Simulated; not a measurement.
TiSi2: response to strain

The parent structure is TiSi₂ (space group Cmcm, No. 63; a = 3.546 Å, b = 13.563 Å, c = 3.580 Å). Axes: x, y, z lie along a, b, c of the conventional cell.

Strains are applied to the cell and any free atomic positions relax; under biaxial strain the out-of-plane vector relaxes too; under stress the whole cell relaxes.

The values are results of PBE (PAW; 420 eV plane waves; without spin-orbit coupling), not measurements.

Notes on the quantities. pressure: mean of the normal stresses, compression positive.

```csv
case,shortest interatomic distance,pressure,space group
base,2.404 Å,0.0 GPa,Cmcm (No. 63)
"biaxial strain −3.74 %, plane normal [001], relaxed out of plane",2.409 Å,7.2 GPa,Cmcm (No. 63)
"biaxial strain +0.38 %, plane normal [001], relaxed out of plane",2.404 Å,-0.6 GPa,Cmcm (No. 63)
"biaxial strain +2.28 %, plane normal [001], relaxed out of plane",(withheld),-3.4 GPa,Cmcm (No. 63)
"biaxial strain +4.91 %, plane normal [001], relaxed out of plane",2.414 Å,(withheld),Cmcm (No. 63)
isotropic strain +3.27 %,2.450 Å,-10.4 GPa,Cmcm (No. 63)
uniaxial strain ε_xx = −1.94 %,2.397 Å,2.9 GPa,Cmcm (No. 63)
"uniaxial stress, 5 GPa tension along z",2.421 Å,–,Cmcm (No. 63)
tensor shear ε_yz = −1.16 %,(withheld),0.1 GPa,C2/m (No. 12)
```

**Question.** Complete the table.

**Answer.** 
- biaxial strain +2.28 %, plane normal [001], relaxed out of plane, shortest interatomic distance: 2.407 Å
- biaxial strain +4.91 %, plane normal [001], relaxed out of plane, pressure: -6.6 GPa
- tensor shear ε_yz = −1.16 %, shortest interatomic distance: 2.385 Å

Without a gap, meshes like the base's 14×14×13 leave anisotropic stresses uncertain by several tenths of a GPa, and small strain energies with them. Stability under load was not tested beyond the relaxation. All final runs are without spin polarisation.
